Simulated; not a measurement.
Abridged output:

```
Relaxation: its limit of steps is 50 (relax.max_steps)
Pseudopotential: Si, paw, valence charge 4
Crystal: 8 atoms, lattice volume = 156.417 Å³
Basis set: ecut = 420 eV, 3055 PW (Γ), exchange–correlation on 80×80×80 points (8 copies of the dense FFT grid, shifted against one another)
Bands: 24, of which v1, the nominal top of the filled ones, is band 16 counted from 1 (15 counted from 0)
Symmetry: 24 space group operations
k-points: 61 of 1000
Functional: x = pbesol(κ = 0.804, μ = 0.12345679012345678), c = pbesol(β = 0.046)
SCF iter   1: F=—  HF=-4970.692909 eV  |F-HF|=—  |Δ(HF+E_count)|=         —  Δρ=2.92e-3  dr2=1.50e-2  ethr=1.77e-3  ⟨swp⟩=7.3  Hψ=8635  notcnv=0  defer=6
SCF iter   2: F=—  HF=-4970.691699 eV  |F-HF|=—  |Δ(HF+E_count)|=   1.21e-3  Δρ=1.81e-3  dr2=6.19e-3  ethr=4.69e-5  ⟨swp⟩=1.4  Hψ=2050  notcnv=0  defer=23
SCF 1 converged in 7 iterations: F = -4970.690331 eV  dr2 = 7.04e-11
relax step   1: F+E_penalty+E_count = -4970.69033084 eV  Δ(F+E_penalty+E_count) = +0.000e0 eV  max|allowed force component| = 1.897e-1 eV/Å  Δτ_max = 0.0000 Å  (7 SCF iters, accepted)
Crystal: 8 atoms, lattice volume = 156.417 Å³
SCF iter   1: F=—  HF=-4970.720573 eV  |F-HF|=—  |Δ(HF+E_count)|=         —  Δρ=1.44e-3  dr2=4.01e-3  ethr=1.03e-5  ⟨swp⟩=2.6  Hψ=5603  notcnv=0  defer=92
SCF iter   2: F=—  HF=-4970.719663 eV  |F-HF|=—  |Δ(HF+E_count)|=   9.10e-4  Δρ=7.83e-4  dr2=1.17e-3  ethr=1.03e-5  ⟨swp⟩=1.3  Hψ=1549  notcnv=0  defer=92
SCF 2 converged in 6 iterations: F = -4970.719295 eV  dr2 = 1.64e-10
relax step   2: F+E_penalty+E_count = -4970.71929549 eV  Δ(F+E_penalty+E_count) = -2.896e-2 eV  max|allowed force component| = 8.256e-2 eV/Å  Δτ_max = 0.0152 Å  (6 SCF iters, accepted)
Crystal: 8 atoms, lattice volume = 156.417 Å³
SCF iter   1: F=—  HF=-4970.725668 eV  |F-HF|=—  |Δ(HF+E_count)|=         —  Δρ=1.05e-3  dr2=2.07e-3  ethr=6.77e-5  ⟨swp⟩=3.1  Hψ=4344  notcnv=0  defer=92
SCF iter   2: F=—  HF=-4970.725191 eV  |F-HF|=—  |Δ(HF+E_count)|=   4.77e-4  Δρ=5.85e-4  dr2=6.38e-4  ethr=6.48e-6  ⟨swp⟩=1.0  Hψ=1952  notcnv=0  defer=92
SCF 3 converged in 6 iterations: F = -4970.724998 eV  dr2 = 4.24e-11
relax step   3: F+E_penalty+E_count = -4970.72499825 eV  Δ(F+E_penalty+E_count) = -5.703e-3 eV  max|allowed force component| = 1.089e-2 eV/Å  Δτ_max = 0.0111 Å  (6 SCF iters, accepted)
Crystal: 8 atoms, lattice volume = 156.417 Å³
SCF iter   1: F=—  HF=-4970.725095 eV  |F-HF|=—  |Δ(HF+E_count)|=         —  Δρ=1.13e-4  dr2=2.39e-5  ethr=7.48e-7  ⟨swp⟩=2.4  Hψ=3438  notcnv=0  defer=92
[...]
Fermi energy:    6.757721 eV
--- Forces (eV/Å), atoms counted from 1 ---
  atom   1  Si     0.00023065     0.00023065     0.00023065
  atom   2  Si    -0.00023065    -0.00023065     0.00023065
  atom   3  Si     0.00023065    -0.00023065    -0.00023065
  atom   4  Si    -0.00023065     0.00023065    -0.00023065
  atom   5  Si    -0.00023065    -0.00023065    -0.00023065
  atom   6  Si     0.00023065     0.00023065    -0.00023065
  atom   7  Si    -0.00023065     0.00023065     0.00023065
  atom   8  Si     0.00023065    -0.00023065     0.00023065
--- Stress (GPa, compression-positive) ---
       -6.323930       0.000000      -0.000000
        0.000000      -6.323930      -0.000000
       -0.000000       0.000000      -6.323930
  P = ⅓ Tr σ = -6.3239 GPa (-63.239 kbar)
--- Relaxed structure (4 steps of the walk, 4 accepted, 0 SCFs on fresh bases) ---
  atoms:
    - { symbol: Si, position: [0.20033646231378976, 0.20033646231378976, 0.20033646231378976] }
    - { symbol: Si, position: [0.5, 1.3877787807814457e-17, 0.29966353768621024] }
    - { symbol: Si, position: [0.29966353768621024, 0.5, 1.3877787807814457e-17] }
    - { symbol: Si, position: [0.0, 0.29966353768621024, 0.5] }
    - { symbol: Si, position: [0.7996635376862105, 0.7996635376862105, 0.7996635376862105] }
    - { symbol: Si, position: [0.5, 0.0, 0.7003364623137898] }
    - { symbol: Si, position: [0.7003364623137898, 0.5, 0.0] }
    - { symbol: Si, position: [0.0, 0.7003364623137898, 0.5] }
```

Task: What was computed, and what are the main results?

Result: Si, 8 atoms in the cell, with PBEsol (plane waves to 420 eV, PAW, no SOC). The last SCF converged to F = -4970.725090 eV, or -621.3406 eV per atom, at a pressure of -6.32 GPa. The total energy compares only with runs of the same code, potentials and settings.

The cells carry an imposed strain or load. No phonon test of stability was made. The cell was made from Si (space group Ia-3, No. 206) by this change: isotropic strain +2.83 %. This is not the structure that Si has at room temperature and ambient pressure.

Keys are those of the program.
